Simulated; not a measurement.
WSe2 (2H layers), cell W32Se64, with the crystal as the starting point [in the run: it stayed crystalline; mean temperature 298 K (target 300 K)]; MD at a mean temperature of 298 K and a mean pressure of 0.2 GPa, 2.7 ps sampled (in preparation the cell's angles were held), k-points: Γ only, no spin polarisation or spin-orbit coupling.

Prepared at the same level. On the run's last frame a denser k-mesh moved the forces by 0.024 eV/Å rms, the static pressure by -0.45 GPa and the free energy by -23 meV/atom, which is about how far such values are converged. Warnings of the run: datasets by core, stress scf threshold loose, symmetry auto disabled.

Q: Predict the first peak of g(W-W); coordination of W (bonds up to Se-W 3.30 Å); W-Se-W angle; first peak of g(Se-W); Kohn-Sham gap at the supercell's Γ point, along the run from PBE + D3(BJ), large-core Se.

A: 
first peak of g(W-W): 3.29 Å, height 15.9
coordination of W (bonds up to Se-W 3.30 Å): 6.00 (6-fold 100 %)
W-Se-W angle: mean 81°, spread 2°, most frequent near 80°
first peak of g(Se-W): 2.54 Å, height 17.5
Kohn-Sham gap at the supercell's Γ point, along the run: mean 0.95 eV, spread 0.03, from 0.86 to 1.01 eV
